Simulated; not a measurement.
Start from CuAu (space group P4/mmm, No. 123; a = 2.869 Å, c = 3.645 Å; relaxed with 0.1 eV smearing). Axes: x, y, z lie along a, b, c of the conventional cell.

Calculations: PBE, PAW, 420 eV (scalar-relativistic without spin-orbit coupling).

For the base:

The pressure comes out as 0.0 GPa. The shortest interatomic distance comes out as 2.727 Å.

Perturbation: a pure shear with ε_xz = ε_zx = 0.0057; the atoms relax in the strained cell.

Q: How does this affect the pressure, shortest interatomic distance and energy relative to the base?

A: The pressure (mean of the normal stresses, compression positive) is still 0.0 GPa; the shortest interatomic distance falls by 0.011 Å, from 2.727 Å to 2.716 Å; the energy increases by 0.4 meV/atom.

Stability against distortions was not tested. All final runs are without spin polarisation.
